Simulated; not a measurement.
## Response to strain in Pd

Consider Pd in the fcc (Cu type) structure (space group Fm-3m, No. 225; a = 3.9455 Å; relaxed with 0.1 eV smearing). Axes: x, y, z lie along the cube axes.

Strains are applied to the cell and any free atomic positions relax.

Method: PBE, PAW, cutoff 420 eV, without spin-orbit coupling.

Candidates:
(a) uniaxial strain ε_xx = −3.21 %
(b) uniaxial strain ε_zz = +3.76 %
(c) uniaxial strain ε_zz = +0.82 %
(d) isotropic strain +0.83 %

Notes on the quantities. energy relative to the base: free energy F.

Task: Order them by energy relative to the base, highest first.

Result: (b) uniaxial strain ε_zz = +3.76 % (+13 meV/atom), (a) uniaxial strain ε_xx = −3.21 % (+11 meV/atom), (d) isotropic strain +0.83 % (+4.8 meV/atom), (c) uniaxial strain ε_zz = +0.82 % (+0.6 meV/atom)

Whether these cells are dynamically stable was not tested. The final runs are not spin-polarised. Pd lies near a magnetic instability that expansion can trigger; it was not tested.
